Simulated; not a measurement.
Start of a relaxation of hcp Ti (0 0 1) on LiTaO3 (0 0 1) (film strained to the substrate, started from cuts of the bulks and a machine-learned relaxation; slabs Li6Ta6O18 and Ti12, which can lie off the formulas), prepared with a machine-learned potential:

```xyz
42
Lattice="5.1914 0.0000 0.0241 2.5957 4.4959 0.0045 -1.3868 1.8153 22.6223" Properties=species:S:1:pos:R:3 pbc="T T T"
Li     5.4558     2.9301     1.7732
Li     2.7731     4.4226     3.4303
Ta     2.6092     4.4579    13.6361
Ta     2.8267     1.4298     1.9245
O      2.2434    -0.0498     0.6934
O      4.5123     1.5041     0.9071
O      2.0140     2.8998     0.9011
O      5.9770     4.4257     3.2631
O      1.1906     1.6394     3.2334
O      3.7719     2.7085     3.2492
Li     2.7587     1.4114     4.9429
Li     5.3452     2.9302     7.5262
Ta     5.3710     2.9146     4.4304
Ta     2.7609     4.4184     6.7377
O      1.7853     3.1117     5.5830
O      4.3875     4.2143     5.6010
O      4.7195     1.4139     5.5879
O      3.3859     2.9494     7.9396
O      6.3524     4.6053     7.9554
O      1.1090     1.2229     7.9228
Li     2.7226     4.4298     9.7881
Li     2.7340     1.4869    11.8554
Ta     2.7413     1.4220     9.0549
Ta     5.3331     2.9477    11.4227
O      4.3126     1.6262    10.2952
O      1.7854     2.7010    10.2808
O      4.6772     4.4551    10.2667
O      0.8991     1.4985    12.6466
O      3.7159     3.0552    12.6466
O      6.2249     4.3435    12.5213
Ti     1.8679     1.7144    14.8077
Ti     1.3682     4.4843    15.8453
Ti     4.5108     2.7556    14.7575
Ti     0.3890     2.5211    17.4841
Ti     2.9750     1.9870    17.4020
Ti     3.7417     4.4886    16.9939
Ti     4.1694     5.9353    19.8201
Ti     1.5691     4.5268    19.3406
Ti     4.0281     2.9796    19.8099
Ti     0.4238     3.3004    21.8596
Ti     5.5651     6.2585    22.1595
Ti     2.8863     4.8016    21.8704
```

Level of theory: PBE (plane waves to 420 eV, PAW). Scalar-relativistic, without spin–orbit coupling; the runs are not spin-polarised. Its k-point mesh 6×6×1, Fermi–Dirac width 0.05 eV.

Held fixed: cell quantities a, b, gamma; free forces relaxed under 0.04 eV/Å.

**Question.** What does it relax into, and how much energy is released?

**Answer.** The energy falls by 2.529 eV, and the end has space group P1.

```xyz
42
Lattice="5.1889 0.0008 0.1611 2.5952 4.4960 0.0333 -0.7877 1.6146 22.3962" Properties=species:S:1:pos:R:3 pbc="T T T"
Li     5.7706     2.7439     1.8509
Li     3.1431     4.2994     2.8598
Ta     2.7897     4.4923    13.2234
Ta     3.1706     1.2767     1.8919
O      2.3188    -0.2454     0.8305
O      4.9845     1.2510     0.9023
O      2.3098     2.7653     0.7738
O      6.3389     4.2898     3.3005
O      1.5221     1.5213     3.1806
O      4.1251     2.5784     3.2395
Li     3.0722     1.3243     4.8876
Li     5.5966     2.8424     7.4802
Ta     5.6895     2.8129     4.4405
Ta     3.0230     4.3440     6.6090
O      2.0523     3.0100     5.5694
O      4.6848     4.1220     5.6340
O      4.9917     1.3498     5.6778
O      3.6049     2.8781     7.9574
O      6.5956     4.5076     8.0662
O      1.3331     1.1346     7.9018
Li     2.8876     4.3810     9.5819
Li     2.8861     1.5000    11.8542
Ta     2.9600     1.3643     8.9488
Ta     5.4638     2.9492    11.3513
O      4.4681     1.5681    10.3456
O      1.9544     2.5673    10.3023
O      4.7918     4.3446    10.2648
O      1.1498     1.7008    12.9681
O      3.9930     2.9459    12.8758
O      6.3455     4.3693    12.4198
Ti     2.1806     1.7747    14.9275
Ti     1.7679     4.4716    15.6348
Ti     4.8212     2.7369    14.8905
Ti     0.7912     2.7059    17.5120
Ti     3.3937     1.8756    17.3804
Ti     3.9935     4.5446    17.1231
Ti     4.4168     5.6962    19.7259
Ti     1.8694     4.6820    19.3292
Ti     4.0376     2.9355    19.7657
Ti     0.7093     2.8413    21.8214
Ti     5.9843     5.8346    22.0888
Ti     3.3187     4.4021    22.0359
```
